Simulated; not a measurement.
Base system: Au in the fcc (Cu type) structure (space group Fm-3m, No. 225; a = 4.1579 Å; relaxed with 0.1 eV smearing). Axes: x, y, z lie along the cube axes.

Calculations: PBE, PAW, 420 eV (without spin-orbit coupling).

Strains are applied to the cell and any free atomic positions relax; under biaxial strain the out-of-plane vector relaxes too; under stress the whole cell relaxes.

One change was made to it. Results:

The volume per atom falls by 0.02 Å³ (17.97 Å³ → 17.95 Å³); the energy grows by 3.5 meV/atom.

Question: Which of these changes matches the shifts?
(A) uniaxial stress, 1 GPa compression along z
(B) biaxial strain −3.74 %, plane normal [001], relaxed out of plane
(C) biaxial strain −0.93 %, plane normal [001], relaxed out of plane

Answer: A, uniaxial stress, 1 GPa compression along z. For comparison, the energy relative to the base in the other runs: biaxial strain −0.93 %, plane normal [001], relaxed out of plane gives +0.5 meV/atom; biaxial strain −3.74 %, plane normal [001], relaxed out of plane gives +14 meV/atom.

Stability under load was not tested beyond the relaxation.
